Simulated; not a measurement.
Consider MgSe in the rock salt structure (space group Fm-3m, No. 225; a = 5.391 Å).

Structures relaxed with LDA, spin-orbit coupling left out.

Base:

Simulated powder pattern, Cu Kα, λ = 1.54184 Å (kinematic, ideal powder, no thermal factors, no anomalous dispersion; the 10 strongest lines at most, above 2 %, up to 2θ = 90°):

```
2θ (°)  I/Imax (%)    hkl
------  ----------  -----
28.68           52  (111)
33.24          100  (200)
47.71           71  (220)
56.62           22  (311)
59.38           24  (222)
69.78           11  (400)
77.11          9.5  (331)
79.51           31  (420)
88.94           24  (422)
```

It is then changed as follows: cell and atoms relaxed at a pressure of 9 GPa.

Question: Where do the lines fall after the change?

Answer: 
Simulated powder pattern, Cu Kα, λ = 1.54184 Å (kinematic, ideal powder, no thermal factors, no anomalous dispersion; the 10 strongest lines at most, above 2 %, up to 2θ = 90°):

```json
[
 {"2θ (°)": "29.72", "I/Imax (%)": "52", "hkl": "(111)"},
 {"2θ (°)": "34.45", "I/Imax (%)": "100", "hkl": "(200)"},
 {"2θ (°)": "49.52", "I/Imax (%)": "70", "hkl": "(220)"},
 {"2θ (°)": "58.83", "I/Imax (%)": "22", "hkl": "(311)"},
 {"2θ (°)": "61.72", "I/Imax (%)": "24", "hkl": "(222)"},
 {"2θ (°)": "72.64", "I/Imax (%)": "11", "hkl": "(400)"},
 {"2θ (°)": "80.40", "I/Imax (%)": "9.5", "hkl": "(331)"},
 {"2θ (°)": "82.94", "I/Imax (%)": "30", "hkl": "(420)"}
]
```

The indices refer to the base's conventional cell; one index is shown for lines that coincide.

Load acts through the strain it causes; cell and atoms are relaxed under it. Whether these cells are dynamically stable was not tested. Competing high-pressure phases were not computed.
